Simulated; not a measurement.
Start of a relaxation of (Ga,Zn)(As,Se) alloy cell GaZn7AsSe7 (zinc blende start), prepared with a machine-learned potential:

```xyz
32
Lattice="-5.7458 5.7458 5.7456 5.7453 -5.7453 5.7446 5.7441 5.7436 -5.7451" Properties=species:S:1:pos:R:3 pbc="T T T"
Zn     5.7356     2.8802    -2.9178
Zn     5.8291    -0.0845    -0.0078
Zn     5.6295    -2.9390     2.9194
Zn     2.8768     5.7390    -2.9151
Zn    -0.0816     0.0218    -0.0828
Ga     2.8540     2.8523    -0.0204
Zn     2.9140     0.0086     2.8648
Zn     5.7834     2.8324     2.8991
Zn     2.9562    -2.9569     5.7373
Zn    -0.0210     5.7649     0.0292
Zn     0.0654     2.9880     2.9199
Zn     2.8204     5.7954     3.0449
Ga     0.0194     0.0182     5.7247
Zn     2.8498     2.9538     5.6623
Zn    -2.8823     5.7035     2.8653
Zn    -2.8932     2.8932     5.7743
Se     1.4048    -1.4045     4.3210
Se     7.1753     1.4405     1.4385
Se     1.4668     4.2894    -1.4162
Se    -1.4177     1.4053     4.3289
Se     1.4613     1.4548     1.4220
Se     4.3284     4.2874     1.3667
Se     4.3063     1.4318     4.3075
Se    -4.3054     4.3112     4.3079
Se    -1.4375     4.3039     1.4412
Se     1.4272     7.1886     1.4259
As     1.4409     4.3162     4.3063
As     4.3012    -4.3145     4.3058
Se     1.4169     1.4109     7.1671
Se     4.3093     4.3065    -4.2954
Se     4.2767     1.4669    -1.4241
Se     4.3136    -1.4361     1.4407
```

All values below come from PBE (plane waves to 420 eV, PAW). Scalar-relativistic, without spin–orbit coupling. Its k-point mesh 3×3×3, Fermi–Dirac width 0.01 eV.

Held fixed: nothing of the cell; free forces relaxed under 0.03 eV/Å.

Task: What does it relax into, and how much energy is released?

Result: The energy falls by 0.053 eV, and the end has space group Cm, which the start had and the run cannot lower.

```xyz
32
Lattice="-5.7517 5.7517 5.7548 5.7510 -5.7510 5.7535 5.7540 5.7533 -5.7542" Properties=species:S:1:pos:R:3 pbc="T T T"
Zn     5.7379     2.8926    -2.9066
Zn     5.8454    -0.0808    -0.0041
Zn     5.6450    -2.9367     2.9026
Zn     2.9019     5.7286    -2.9143
Zn    -0.0795     0.0331    -0.0938
Ga     2.8736     2.8675    -0.0390
Zn     2.9260     0.0355     2.8716
Zn     5.7978     2.8326     2.9132
Zn     2.9573    -2.9682     5.7500
Zn    -0.0144     5.7658     0.0550
Zn     0.0622     2.9832     2.9033
Zn     2.8084     5.8221     3.0504
Ga     0.0089     0.0035     5.7151
Zn     2.8434     2.9567     5.6604
Zn    -2.9100     5.7022     2.8722
Zn    -2.8893     2.8915     5.8091
Se     1.4412    -1.4203     4.3190
Se     7.1944     1.4360     1.4702
Se     1.4483     4.3113    -1.4369
Se    -1.4348     1.4288     4.3172
Se     1.4633     1.4504     1.4065
Se     4.3118     4.3186     1.4140
Se     4.3364     1.4319     4.3337
Se    -4.3065     4.2917     4.3344
Se    -1.4626     4.3144     1.4473
Se     1.4262     7.2043     1.4485
As     1.4305     4.3176     4.2996
As     4.3106    -4.3051     4.2989
Se     1.4261     1.4138     7.1607
Se     4.3288     4.3016    -4.3199
Se     4.2975     1.4353    -1.4351
Se     4.3137    -1.4119     1.4467
```
